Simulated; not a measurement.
Consider this model of molten Si24O49Ca. The frame is taken from the liquid, at a set temperature of 3500 K (mean kinetic temperature of the stretch 3576 K), run with the CHGNet potential and a short-range wall. O atoms were pushed apart under 1.9 Å during the dynamics, to hinder bonds among them. The volume is set by the preparation, not predicted. It is a model cell: composition and starting density were chosen by hand, and all elements were melted together. Levels lie close to the Fermi energy in this frame, and no moments were tried. The stretch lasted under a few ps.

```
CaO49Si24
1.0
   10.37421     0.00000     0.00000
    0.00000    10.37421     0.00000
    0.00000     0.00000    10.37421
Si O Ca
24 49 1
Direct
  0.39064   0.72940   0.78594
  0.04858   0.00294   0.26371
  0.46894   0.72147   0.38511
  0.28779   0.32713   0.11682
  0.63577   0.53190   0.74191
  0.87512   0.16348   0.82027
  0.12678   0.03438   0.68092
  0.77255   0.90746   0.96633
  0.55104   0.42141   0.00508
  0.42561   0.41778   0.35694
  0.95502   0.70579   0.34658
  0.15188   0.71501   0.58973
  0.38671   0.98561   0.87942
  0.80346   0.08642   0.43192
  0.00400   0.35403   0.03194
  0.35788   0.21686   0.58807
  0.87450   0.71280   0.73408
  0.92088   0.43806   0.20165
  0.65550   0.30513   0.26271
  0.29970   0.87901   0.28585
  0.64174   0.25247   0.65682
  0.72803   0.80038   0.49318
  0.19619   0.90066   0.04290
  0.35621   0.21462   0.87986
  0.59479   0.41478   0.84517
  0.98437   0.59720   0.25362
  0.32884   0.27853   0.74860
  0.70571   0.16901   0.31333
  0.08225   0.66896   0.46698
  0.24853   0.66971   0.68493
  0.77423   0.59796   0.75993
  0.24976   0.05134   0.83884
  0.36389   0.91231   0.03457
  0.95858   0.08063   0.37087
  0.22977   0.80467   0.17144
  0.44961   0.85647   0.26681
  0.35131   0.37106   0.48792
  0.36468   0.59676   0.90980
  0.21696   0.01187   0.32262
  0.87611   0.05775   0.93363
  0.81152   0.79713   0.61842
  0.14321   0.36590   0.05466
  0.59291   0.74486   0.46650
  0.31215   0.18097   0.08732
  0.63261   0.30881   0.10932
  0.73021   0.17714   0.76972
  0.01777   0.65890   0.67743
  0.52068   0.65206   0.71010
  0.21662   0.15434   0.61008
  0.65488   0.94570   0.05582
  0.39341   0.37652   0.98164
  0.60916   0.56007   0.06950
  0.09781   0.01298   0.09968
  0.33250   0.39782   0.23835
  0.97513   0.26342   0.89328
  0.00373   0.28743   0.18639
  0.64611   0.39652   0.61693
  0.81101   0.68591   0.39147
  0.10992   0.80818   0.94081
  0.77159   0.41402   0.26747
  0.74107   0.95700   0.40136
  0.01603   0.83649   0.27910
  0.81382   0.77846   0.86397
  0.76052   0.13335   0.56407
  0.50277   0.55018   0.33695
  0.42320   0.87556   0.78274
  0.89138   0.48429   0.04263
  0.51501   0.17525   0.61631
  0.47146   0.12437   0.83786
  0.54553   0.33209   0.36243
  0.99409   0.08545   0.74312
  0.31758   0.71067   0.38656
  0.09878   0.90915   0.60274
  0.96706   0.44391   0.70469
```

Calculation: PBE, scalar-relativistic without spin-orbit coupling (plane waves to 420 eV, PAW). Sampling: the zone centre alone; Fermi-Dirac width 0.1 eV; no spin polarisation. One k-point is coarse where levels lie close to the Fermi energy, as here: forces can move by some tenths of an eV/Å on a denser mesh.

Task: What static pressure (without the ions' kinetic part) does the frame have on this sampling and cutoff?

Result: -1.83 GPa

Task: What forces act on the atoms?

Result: 
```
atom     Fx      Fy     Fz
----  -----  ------  -----
Si1   -1.37  -10.82   2.68
Si2    2.79   -2.89  -0.24
Si3   -0.71   -2.42  -5.95
Si4   -0.48    0.16  -4.59
Si5   -4.94   -1.17  -0.29
Si6    1.54   -3.76   1.64
Si7    1.13    2.31   1.67
Si8    1.26    2.57  -1.18
Si9    2.79    3.38   2.53
Si10  -0.69    2.56   2.07
Si11   3.50    2.83   1.69
Si12  -4.65    4.32  -1.50
Si13   0.64   -0.01   4.38
Si14  -0.14    3.47  -6.22
Si15  -5.56   -2.86  -3.35
Si16   0.62    5.22   1.92
Si17   0.86    2.93   0.48
Si18  -4.65    3.44   4.05
Si19   3.28   -0.81  -1.22
Si20  -1.21   -1.98  -0.18
Si21   2.89   -4.77  -0.73
Si22   3.67    2.32  -6.27
Si23  -1.48   -4.73  -0.49
Si24  -1.30    2.15   3.72
O25    0.65    0.50   0.18
O26    0.01   -7.55  -3.78
O27   -0.31    2.87  -2.72
O28    2.59   -1.37   1.37
O29   -1.99   -0.06  -3.50
O30    6.24    0.33   3.26
O31    0.68   -4.12  -1.34
O32   -2.09    0.62  -0.84
O33   -0.37    3.14  -4.96
O34    0.00    0.13  -0.47
O35   -1.24    0.23  -0.38
O36    3.20   -0.73   2.77
O37   -1.07   -3.05   2.59
O38    0.61    4.70  -3.06
O39   -1.02   -0.99   0.38
O40   -3.16   -4.12   1.84
O41    0.07    0.77   0.90
O42    9.20    2.47  -1.32
O43   -1.20    0.37   2.04
O44    0.29   -1.31  -2.13
O45   -2.76    0.40  -3.05
O46   -0.94    2.49   1.31
O47   -3.57   -0.54   3.08
O48    2.00   -1.39   0.27
O49   -1.56   -2.70  -1.86
O50    1.88   -1.48  -1.67
O51   -0.17   -2.00   0.58
O52   -1.92   -2.76  -1.91
O53   -1.86    1.14   2.91
O54   -1.42    0.56   0.17
O55    0.14    4.11   0.78
O56   -4.10    3.00   0.31
O57    1.09    4.45   0.70
O58   -1.76    2.39   2.59
O59    1.95    2.16   0.54
O60    3.63    1.07   0.37
O61   -1.66   -8.63   1.99
O62   -1.52    2.21   0.87
O63    0.35    3.64   2.69
O64   -0.60    3.36   2.38
O65   -0.96    4.73   1.46
O66    1.13    0.44  -2.21
O67    3.40   -3.71   0.79
O68   -2.70   -0.23  -1.65
O69    1.61   -3.68   2.91
O70    1.23   -2.69   0.35
O71    0.39    0.93  -2.25
O72   -2.32    1.95   2.38
O73    1.59   -3.49  -0.46
Ca74   0.56   -0.04   0.19
```
(forces in eV/Å)
